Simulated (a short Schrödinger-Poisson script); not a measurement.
Structure: gated Al0.25Ga0.75N/GaN polarisation-induced gas, at 20 K.

```csv
layer,material,thickness (nm),Na (cm⁻³)
1,Al0.25Ga0.75N,10,-
2,GaN,6000,7e14
```

The device is made up for the run: typed textbook-type constants, with dimensions and the other settings drawn at random. Al0.25Ga0.75N: permittivity 9.35, conduction-band edge (eV) 0.336, gap (eV) 3.91, electron mass (mₑ) 0.23, Nv at 300 K (cm⁻³) 4.6e19. GaN: permittivity 9.5, conduction-band edge (eV) 0, gap (eV) 3.43, Nv at 300 K (cm⁻³) 4.6e19.

Channel valleys (confinement mass, in-plane density-of-states mass, number): Γ 0.2, 0.2, 1. At the gate the conduction-band edge of layer 1 lies 1.17 eV − eVg above the Fermi level of the channel; the field vanishes at the back. Sheet of polarisation charge: +1.2e13 e/cm² at 10 nm from the gate. The barrier under the gate holds no holes. Gaps are held at their typed values at every temperature. Mesh 0.08 nm at interfaces.

From a short Schrödinger-Poisson script (our own, NumPy): 1D Poisson equation in equilibrium, electrons quantum, Hartree plus LDA exchange-correlation (BenDaniel-Duke, 40 states a valley, the channel's in-plane mass for all, wave functions free to enter the barrier), parabolic valleys, classical holes, full ionisation, no traps, pinning or gate leakage.

The same stack at other levels of the model or other numerical settings:

```
run                                          sheet density of all electrons at Vg = 0.5 V (cm⁻²)  sheet density of all electrons at Vg = -1 V (cm⁻²)  capacitance at Vg = 0.5 V (μF/cm²)  centroid of the channel electrons at Vg = 0.5 V (nm)  rough cost against the base
-------------------------------------------  ---------------------------------------------------  --------------------------------------------------  ----------------------------------  ----------------------------------------------------  ---------------------------
base                                                                                     8.76e12                                             1.86e12                               0.766                                                  1.66                      about 1
electrons treated as classical, Boltzmann                                                9.95e12                                             2.27e12                               0.821                                                  0.13                         0.01
electrons treated as classical, Fermi-Dirac                                              8.61e12                                             1.89e12                                 ___                                                  1.57                         0.06
electrons treated as quantum, Hartree                                                    8.56e12                                                 ___                               0.760                                                  1.87                          0.6
mesh six times as coarse                                                                 8.76e12                                             1.85e12                               0.767                                                   ___                          0.3
one subband a valley                                                                     8.75e12                                             1.86e12                               0.761                                                  1.53                          0.2
```

**Question.** Some entries are withheld; supply them.

**Answer.** 
- electrons treated as classical, Fermi-Dirac, capacitance at Vg = 0.5 V (μF/cm²): 0.730
- mesh six times as coarse, centroid of the channel electrons at Vg = 0.5 V (nm): 1.60
- electrons treated as quantum, Hartree, sheet density of all electrons at Vg = -1 V (cm⁻²): 1.74e12

The classical rows ignore confinement, and Boltzmann statistics overrate the density once the band edge passes the Fermi level.
